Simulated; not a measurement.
The parent structure is K in the bcc (W type) structure (space group Im-3m, No. 229; a = 5.288 Å; relaxed with 0.1 eV smearing). Axes: x, y, z lie along the cube axes.

The values are results of PBE (PAW, no SOC), not measurements.

Modification: the cell is compressed by 3.16 % along y with no lateral relaxation, atoms relaxed at fixed cell.

Task: Predict the new stress and energy relative to the base.

Result: The stress (xx, yy, zz, yz, xz, xy; compression positive) is (0.1, 0.1, 0.1, 0.0, 0.0, 0.0) GPa; the energy goes up by 1.0 meV/atom.

The cells carry an imposed strain or load. No phonon test of stability was made.
